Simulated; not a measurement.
Carrier properties of BN under load (space group Fmm2)

Here is the system, flat BN layers in a hypothetical stacking (neither the usual hexagonal nor the cubic form of BN, whose gaps are much wider):

```xyz
2
Lattice="0.0000 2.8254 2.1420 1.2439 0.0000 2.1420 1.2439 2.8254 0.0000" Properties=species:S:1:pos:R:3 pbc="T T T"
B      1.2439     2.8254     0.0017
N      1.2439     2.8254     2.8545
```

Level of theory: PBEsol+D3BJ, rigid bands (plane waves, PAW, scalar-relativistic). Condition of this run: hydrostatic pressure 10 GPa (the target of the relaxation). Cell: cell and atoms relaxed with PBEsol+d3bj, then loaded as said.

```json
{
  "band_gap": "2.23 eV",
  "electron conductivity mass (300 K, dilute)": "1.93 (x), 0.61 (y), 0.200 (z) mₑ",
  "hole conductivity mass (300 K, dilute)": "1.40 (x), 0.82 (y), 0.67 (z) mₑ",
  "effective density of states N_c (300 K)": "1.2e19 cm⁻³",
  "effective density of states N_v (300 K)": "4.6e19 cm⁻³",
  "density_of_states_mass_electrons": "0.60 mₑ",
  "density_of_states_mass_holes": "1.50 mₑ",
  "Seebeck coefficient, n-type 1e19 cm⁻³, 300 K": "-237 μV/K",
  "best n-type power factor at 300 K for τ = 10 fs (best axis; densities from 1e16 to 1e21 cm⁻³ tried, whether or not they can be reached)": "10.0 μW/(cm·K²) at 3e19 cm⁻³",
  "Seebeck coefficient, p-type 1e19 cm⁻³, 300 K": "349 μV/K",
  "best p-type power factor at 300 K for τ = 10 fs (best axis; densities from 1e16 to 1e21 cm⁻³ tried, whether or not they can be reached)": "13.1 μW/(cm·K²) at 3e20 cm⁻³"
}
```

Rigid bands; masses and Seebeck coefficients take one relaxation time τ for all states and one kind of carrier; polarons and phonon drag are left out. Spin-orbit coupling is left out. Geometry: cell and atoms relaxed with PBEsol+D3(BJ).

PBEsol with a dispersion correction tends to overbind, so the cell can be several per cent short, in bad cases over ten, which usually narrows a gap: BN under load (space group Fmm2).
